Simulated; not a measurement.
**LaBr3 (P6₃/m, No. 176): smallest direct gap on the k points sampled by level of theory**

No measured value is used here.

```csv
level (code),value (eV)
LDA+SOC,2.76
BLYP,3.05
PBEsol,3.08
PBEsol+SOC,…
r²SCAN,3.62
r²SCAN+SOC,…
B3LYP (VWN-RPA form),5.05
HSE06,…
HSE06+SOC,4.45
PBE0,5.38
PBE0+SOC,5.18
r²SCAN0,…
```

Q: What belongs in the gaps?

A: 
- PBEsol+SOC, value (eV): 2.86
- r²SCAN+SOC, value (eV): 3.41
- HSE06, value (eV): 4.66
- r²SCAN0, value (eV): 5.67

At several levels the smallest gap is indirect and lower, among them BLYP (3.00 eV), LDA+SOC (2.74 eV), PBEsol+SOC (2.84 eV) and r²SCAN+SOC (3.39 eV). Computed values are for a static lattice. Spin–orbit coupling is included only where a level's name says +SOC; with heavier elements it mostly lowers gaps and can invert bands.  Values are at the measured cell. Cutoffs and k meshes differ between the levels. The program's density-functional and Hartree–Fock values are scalar-relativistic unless marked +SOC, with PAW data made under PBE.
